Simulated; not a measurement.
# Effective masses and thermopower of BN (P6_3/mmc)

```
BN
1.0
    2.49933     0.00000     0.00000
   -1.24967     2.16449     0.00000
    0.00000     0.00000     6.45275
B N
2 2
Direct
  0.00000   0.00000   0.75000
  0.00000   0.00000   0.25000
  0.66667   0.33333   0.25000
  0.33333   0.66667   0.75000
```

Layered BN in a stacking other than that of ordinary h-BN: boron sits over boron and nitrogen over ring centres, whereas in h-BN boron sits over nitrogen (same space group).

Level of theory: r2SCAN, rigid bands (plane waves, PAW, scalar-relativistic). Condition of this run: functional r2SCAN on the same cell. Cell: cell and atoms relaxed with PBEsol+d3bj.

| Property | Value |
|---|---|
| band gap | 4.03 eV |
| electron conductivity mass (300 K, dilute) | 0.48 (x), 0.48 (y), 0.72 (z) mₑ |
| hole conductivity mass (300 K, dilute) | 0.88 (x), 0.88 (y), 10.5 (z) mₑ |
| effective density of states N_c (300 K) | 2.0e19 cm⁻³ |
| effective density of states N_v (300 K) | 4.0e20 cm⁻³ |
| density-of-states mass, electrons | 0.85 mₑ |
| density-of-states mass, holes | 6.3 mₑ |
| Seebeck coefficient, n-type 1e19 cm⁻³, 300 K | -278 μV/K |
| best n-type power factor at 300 K for τ = 10 fs (best axis; densities from 1e16 to 1e21 cm⁻³ tried, whether or not they can be reached) | 6.8 μW/(cm·K²) at 1e20 cm⁻³ |
| Seebeck coefficient, p-type 1e19 cm⁻³, 300 K | 516 μV/K |

Rigid bands; masses and Seebeck coefficients take one relaxation time τ for all states and one kind of carrier; polarons and phonon drag are left out. Spin-orbit coupling is left out. Geometry: cell and atoms relaxed with PBEsol+D3(BJ).

PBEsol with a dispersion correction tends to overbind, so the cell can be several per cent short, in bad cases over ten, which usually narrows a gap: BN (P6_3/mmc).
